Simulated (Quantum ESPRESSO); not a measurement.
Output of a Quantum ESPRESSO run (abridged):

```
     Message from routine setup:
     using ibrav=0 with symmetry is DISCOURAGED, use correct ibrav instead
     G-vector sticks info
     --------------------
     sticks:   dense  smooth     PW     G-vecs:    dense   smooth      PW
     Sum        1801     901    349                29055    10295    2513

     bravais-lattice index     =            0
     lattice parameter (alat)  =       9.0033  a.u.
     unit-cell volume          =     300.7843 (a.u.)^3
     number of atoms/cell      =            3
     number of atomic types    =            2
     number of electrons       =        46.00
     number of Kohn-Sham states=           28
     kinetic-energy cutoff     =      40.0000  Ry
     charge density cutoff     =     320.0000  Ry
     scf convergence threshold =      1.0E-10
     mixing beta               =       0.7000
     number of iterations used =            8  plain     mixing
     Exchange-correlation= SLA  PW   PSX  PSC
                           (   1   4  10   8   0   0   0)

     crystal axes: (cart. coord. in units of alat)
               a(1) = (  -0.288295   0.413916   0.863458 )
               a(2) = (   0.288295  -0.413916   0.863458 )
               a(3) = (   0.288295   0.413916  -0.863458 )

     reciprocal axes: (cart. coord. in units 2 pi/alat)
               b(1) = (  0.000000  1.207976  0.579067 )
               b(2) = (  1.734336  0.000000  0.579067 )
               b(3) = (  1.734336  1.207976  0.000000 )

     ./mo_pbesol_v1.uspp.F.UPF
     Pseudo is Ultrasoft + core correction, Zval = 14.0
     Using radial grid of  889 points,  6 beta functions with:
     Q(r) pseudized with  6 coefficients,  rinner =    1.000   1.000   1.000
                                                       1.000   1.000

     ./pd_pbesol_v1.4.uspp.F.UPF
     Pseudo is Ultrasoft + core correction, Zval = 16.0
     Using radial grid of  887 points,  6 beta functions with:
     Q(r) pseudized with  8 coefficients,  rinner =    1.130   1.130   1.130
                                                       1.130   1.130

     atomic species   valence    mass     pseudopotential
     Mo               14.00    95.95000     Mo( 1.00)
     Pd               16.00   106.42000     Pd( 1.00)

      8 Sym. Ops., with inversion, found

   Cartesian axes

     site n.     atom                  positions (alat units)
         1        Mo     tau(   1) = (   0.0000000   0.0000000   0.0000000  )
         2        Pd     tau(   2) = (   0.0000000   0.0000000   0.5781716  )
         3        Pd     tau(   3) = (   0.0000000   0.0000000   1.1487448  )

   Crystallographic axes

     site n.     atom                  positions (cryst. coord.)
         1        Mo     tau(   1) = (  0.0000000  0.0000000  0.0000000  )
         2        Pd     tau(   2) = (  0.3348000  0.3348000  0.0000000  )
         3        Pd     tau(   3) = (  0.6652000  0.6652000  0.0000000  )

     number of k points=   171  Marzari-Vanderbilt smearing, width (Ry)=  0.0200
                       cart. coord. in units 2pi/alat
        k(    1) = (   0.0000000   0.0000000   0.0000000), wk =   0.0020000
        k(    2) = (   0.1734336   0.1207976   0.0000000), wk =   0.0080000
        k(    3) = (   0.3468672   0.2415952   0.0000000), wk =   0.0080000
   [... 168 lines left out ...]

     Dense  grid:    29055 G-vectors     FFT dimensions: (  54,  54,  54)

     Smooth grid:    10295 G-vectors     FFT dimensions: (  40,  40,  40)

     Initial potential from superposition of free atoms

     starting charge      44.9990, renormalised to      46.0000

     negative rho (up, down):  1.511E-01 0.000E+00

     Self-consistent Calculation

     iteration #  1     ecut=    40.00 Ry     beta= 0.70
     Davidson diagonalization with overlap

---- Real-time Memory Report at c_bands before calling an iterative solver
           157 MiB given to the printing process from OS
           126 MiB allocation reported by mallinfo(arena+hblkhd)
------------------
     ethr =  1.00E-02,  avg # of iterations =  2.0

     negative rho (up, down):  1.495E-01 0.000E+00

     total energy              =    -530.46145695 Ry
     estimated scf accuracy    <       8.75421469 Ry

     iteration #  2     ecut=    40.00 Ry     beta= 0.70
     Davidson diagonalization with overlap

---- Real-time Memory Report at c_bands before calling an iterative solver
           243 MiB given to the printing process from OS
           136 MiB allocation reported by mallinfo(arena+hblkhd)
------------------
     ethr =  1.00E-02,  avg # of iterations =  3.7

     negative rho (up, down):  1.556E-01 0.000E+00

     total energy              =    -535.26491567 Ry
     estimated scf accuracy    <      28.93417569 Ry

     iteration #  3     ecut=    40.00 Ry     beta= 0.70
     Davidson diagonalization with overlap

---- Real-time Memory Report at c_bands before calling an iterative solver
           245 MiB given to the printing process from OS
           137 MiB allocation reported by mallinfo(arena+hblkhd)
------------------
     ethr =  1.00E-02,  avg # of iterations =  3.9

     negative rho (up, down):  1.566E-01 0.000E+00

     total energy              =    -536.10113020 Ry
     estimated scf accuracy    <       3.82443499 Ry

   [... 8 blocks of this kind left out ...]

     iteration # 12     ecut=    40.00 Ry     beta= 0.70
     Davidson diagonalization with overlap

---- Real-time Memory Report at c_bands before calling an iterative solver
           252 MiB given to the printing process from OS
           139 MiB allocation reported by mallinfo(arena+hblkhd)
------------------
     ethr =  1.04E-11,  avg # of iterations =  3.7

     negative rho (up, down):  1.566E-01 0.000E+00

     total energy              =    -536.64988962 Ry
     estimated scf accuracy    <          9.5E-09 Ry

     iteration # 13     ecut=    40.00 Ry     beta= 0.70
     Davidson diagonalization with overlap

---- Real-time Memory Report at c_bands before calling an iterative solver
           252 MiB given to the printing process from OS
           139 MiB allocation reported by mallinfo(arena+hblkhd)
------------------
     ethr =  1.04E-11,  avg # of iterations =  1.8

     negative rho (up, down):  1.566E-01 0.000E+00

     End of self-consistent calculation

          k = 0.0000 0.0000 0.0000 (  1273 PWs)   bands (ev):

   -41.0727 -30.5322 -30.4652 -30.3394 -30.3019 -30.1874 -30.1303 -15.2132
   -15.1467 -14.5975  12.4316  15.1465  15.5693  15.9791  16.1550  16.6135
    16.7702  17.0034  17.5821  18.0370  18.2233  18.5338  18.9227  19.3672
    21.5002  22.2762  25.7623  27.6418

     occupation numbers
     1.0000   1.0000   1.0000   1.0000   1.0000   1.0000   1.0000   1.0000
     1.0000   1.0000   1.0000   1.0000   1.0000   1.0000   1.0000   1.0000
     1.0000   1.0000   1.0000   1.0000   1.0000   1.0000   1.0000   1.0005
     0.0000   0.0000   0.0000   0.0000

          k = 0.1734 0.1208 0.0000 (  1279 PWs)   bands (ev):

   -41.0630 -30.5300 -30.4595 -30.3384 -30.3058 -30.2031 -30.1541 -15.2032
   -15.1400 -14.6854  12.8075  15.3335  15.7486  15.9290  15.9640  16.6070
    16.6129  16.9557  17.7012  17.7725  18.1825  18.2542  19.4701  19.6607
    21.2609  22.1339  26.2678  28.4347

     occupation numbers
     1.0000   1.0000   1.0000   1.0000   1.0000   1.0000   1.0000   1.0000
     1.0000   1.0000   1.0000   1.0000   1.0000   1.0000   1.0000   1.0000
     1.0000   1.0000   1.0000   1.0000   1.0000   1.0000   1.0027   1.0281
     0.0000   0.0000   0.0000   0.0000

   [... 169 blocks of this kind left out ...]

     the Fermi energy is    20.2492 ev

!    total energy              =    -536.64988962 Ry
     estimated scf accuracy    <          9.2E-11 Ry
     smearing contrib. (-TS)   =       0.00003626 Ry
     internal energy E=F+TS    =    -536.64992588 Ry

     The total energy is F=E-TS. E is the sum of the following terms:
     one-electron contribution =    -104.61261790 Ry
     hartree contribution      =      88.74256380 Ry
     xc contribution           =     -81.45036617 Ry
     ewald contribution        =    -439.32950560 Ry

     convergence has been achieved in  13 iterations

     negative rho (up, down):  1.566E-01 0.000E+00

     Forces acting on atoms (cartesian axes, Ry/au):

     atom    1 type  1   force =     0.00000000    0.00000000    0.00000000
     atom    2 type  2   force =     0.00000000    0.00000000    0.00137986
     atom    3 type  2   force =     0.00000000    0.00000000   -0.00137986

     Total force =     0.001951     Total SCF correction =     0.000007

     negative rho (up, down):  1.566E-01 0.000E+00
          total   stress  (Ry/bohr**3)                   (kbar)     P=      -51.13
  -0.00035874   0.00000000   0.00000000          -52.77        0.00        0.00
   0.00000000  -0.00033368   0.00000000            0.00      -49.09        0.00
   0.00000000   0.00000000  -0.00035037            0.00        0.00      -51.54

   JOB DONE.
```

Reconstruct the input of this run.

Other spellings and defaults could give the same log, and not every line can be read from it. The input that was run (DFT, PBEsol, plane waves, GBRV 1.5 ultrasoft (PBESOL) pseudopotentials):

```fortran
&CONTROL
  calculation = 'scf',
  prefix = 'mopd2',
  outdir = './work',
  pseudo_dir = './',
  verbosity = 'high',
  tprnfor = .true.,
  tstress = .true.,
/
&SYSTEM
  ibrav = 0,
  nat = 3,
  ntyp = 2,
  ecutwfc = 40,
  ecutrho = 320,
  occupations = 'smearing',
  smearing = 'cold',
  degauss = 0.019992,
/
&ELECTRONS
  conv_thr = 1.0d-10,
  mixing_beta = 0.7,
/
ATOMIC_SPECIES
Mo    95.9500  mo_pbesol_v1.uspp.F.UPF
Pd   106.4200  pd_pbesol_v1.4.uspp.F.UPF
ATOMIC_POSITIONS {crystal}
Mo    0.0000000000    0.0000000000    0.0000000000
Pd    0.3348000000    0.3348000000    0.0000000000
Pd    0.6652000000    0.6652000000    0.0000000000
K_POINTS {automatic}
10 10 10  0 0 0
CELL_PARAMETERS {angstrom}
  -1.3735350000     1.9720350000     4.1138100000
   1.3735350000    -1.9720350000     4.1138100000
   1.3735350000     1.9720350000    -4.1138100000
```

The starting cell comes from a database of computed structures (which also holds hypothetical and non-ambient phases and stackings), without a prior relaxation at this level. Spin polarisation is off. With a pressure of about -5 GPa the cell is away from its equilibrium volume at this level.
